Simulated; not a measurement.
```
CELL_PARAMETERS angstrom
     19.50000     0.00000     0.00000
      0.00000    18.50000     0.00000
      0.00000     0.00000    10.82181
ATOMIC_POSITIONS crystal
  In 0.35733 0.50000 0.32068
  As 0.37229 0.50000 0.57351
  In 0.42751 0.37783 0.65506
  As 0.43533 0.39212 0.90843
  In 0.42751 0.62217 0.65506
  As 0.43533 0.60788 0.90843
  In 0.49442 0.50000 0.04061
  As 0.49445 0.50000 0.27898
  In 0.56301 0.37486 0.32069
  As 0.55551 0.38850 0.57351
  In 0.56301 0.62514 0.32069
  As 0.55551 0.61150 0.57351
  In 0.62826 0.50000 0.65506
  As 0.61260 0.50000 0.90842
  H  0.32382 0.58399 0.28177
  H  0.32382 0.41601 0.28177
  H  0.30085 0.50000 0.63089
  H  0.38368 0.29777 0.62854
  H  0.36380 0.38312 0.96233
  H  0.46371 0.32232 0.96234
  H  0.38368 0.70223 0.62854
  H  0.36380 0.61688 0.96233
  H  0.46371 0.67768 0.96234
  H  0.64879 0.38623 0.28182
  H  0.51081 0.30223 0.28175
  H  0.59123 0.32329 0.63090
  H  0.64879 0.61377 0.28182
  H  0.51081 0.69777 0.28175
  H  0.59123 0.67671 0.63090
  H  0.71596 0.50000 0.62857
  H  0.65577 0.43920 0.96233
  H  0.65577 0.56080 0.96233
```

Levels: PBE (plane waves to 420 eV, PAW); PBE with spin-orbit coupling; r2SCAN (plane waves to 500 eV, PAW). Unmarked values and the geometry are of the first. Mesh 1×1×4. No spin polarisation. Periodic along z alone, with about 11 Å of vacuum beside it. A model structure. It keeps the symmetry and period of its start, so it need not be a minimum against all distortions. Values not marked SOC lack spin–orbit coupling.

Task: Say what this body is, and give its properties.

Result: H-capped InAs nanowire along [111], 14 atoms a period besides the caps. An idealised model, cut from the bulk lattice.
```
Property                                                                                  Result
---------------------------------------------------------  -------------------------------------
largest distance between nuclei across the axis                                           8.09 Å
energy over the bulk InAs and H2 molecule                  +537 meV per atom other than the caps
PBE gap                                                                     2.82 eV, direct at Γ
electron mass along the axis (PBE)                                                        5.2 mₑ
hole mass along the axis (PBE)                                                           0.41 mₑ
valence and conduction edges under the vacuum level (PBE)                       5.85 and 3.04 eV
PBE+SOC gap at this geometry                                                             2.79 eV
r2SCAN gap at this geometry                                                              3.22 eV
```
